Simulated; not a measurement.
Consider ZnSe in the zinc blende structure (space group F-43m, No. 216; a = 5.7330 Å). Axes: x, y, z lie along the cube axes.

Calculations: PBE, no spin-orbit coupling.

Strains are applied to the cell and any free atomic positions relax.

One change was made to it. Results:

```csv
quantity,base,after
shortest interatomic distance,2.482 Å,2.478 Å
"pressure (mean of the normal stresses, compression positive)",-0.1 kbar,3.3 kbar
```

**Question.** Which change produced these results?
A) strain tensor (xx, yy, zz, yz, xz, xy) = (+2.05, +0.00, −1.35, −0.42, +0.23, +0.59) %
B) uniaxial strain ε_yy = +1.39 %
C) isotropic strain −3.01 %
D) uniaxial strain ε_xx = −0.59 %

**Answer.** D, uniaxial strain ε_xx = −0.59 %. For comparison, the pressure in the other runs: uniaxial strain ε_yy = +1.39 % gives -7.7 kbar; strain tensor (xx, yy, zz, yz, xz, xy) = (+2.05, +0.00, −1.35, −0.42, +0.23, +0.59) % gives -3.9 kbar; isotropic strain −3.01 % gives 63.9 kbar.

Whether these cells are dynamically stable was not tested.
